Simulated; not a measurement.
The reference is ZrS₂ in the CdI2 type structure (space group P-3m1, No. 164; a = 3.6743 Å, c = 5.8603 Å; layered, stacked along the Cartesian z axis). Axes: x lies along a and z along c of the hexagonal cell.

Computed with an electronic-structure code, r2SCAN+rVV10, PAW, cutoff 500 eV, no spin-orbit coupling.

Base values:

The band gap is 1.17 eV. The pressure is 0.1 kbar. The smallest direct gap comes out as 1.81 eV.

The change: uniaxial strain ε_xx = +1.92 %, all other strain components held at zero, atoms relaxed at fixed cell.

**Question.** Estimate the effect on the band gap, pressure, energy relative to the base and smallest direct gap.

**Answer.** The band gap rises by 0.04 eV, from 1.17 eV to 1.21 eV; the pressure (mean of the normal stresses, compression positive) shrinks by 11.0 kbar, from 0.1 kbar to -10.9 kbar; the energy goes up by 3.6 meV/atom; the smallest direct gap drops by 0.111 eV (1.81 eV → 1.69 eV).

No phonon test of stability was made.
